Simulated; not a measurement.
Take Sn (space group I4_1/amd, No. 141; a = 5.947 Å, c = 3.212 Å) as the base.

(Cell as relaxed with PBE.)

Levels (PAW, earlier PAW set): PBE (420 eV, scalar-relativistic without spin-orbit coupling); r2SCAN (500 eV, scalar-relativistic without spin-orbit coupling).

Each level relaxes its own structure.

```json
[
 {"base": "volume per atom", "PBE": "28.40 Å³", "r2SCAN": "27.60 Å³"},
 {"base": "lattice parameter a", "PBE": "5.947 Å", "r2SCAN": "5.888 Å"},
 {"base": "band gap", "PBE": "zero", "r2SCAN": "zero"}
]
```

It is then changed as follows: cell and atoms relaxed at a pressure of 3 GPa.

```csv
quantity,PBE,r2SCAN
shortest interatomic distance,3.025 Å,___
c/a ratio,0.540,___
```

Problem. What does r2SCAN give?

Solution. 
- shortest interatomic distance, r2SCAN: 2.997 Å
- c/a ratio, r2SCAN: 0.543

PBE's shortest interatomic distance lies 0.028 Å above r2SCAN's (0.9 %); PBE's c/a ratio lies 0.003 below r2SCAN's. Neither level is exact; r2SCAN is the comparison here, not a measurement.

Load acts through the strain it causes; cell and atoms are relaxed under it. Stability against distortions was not tested.
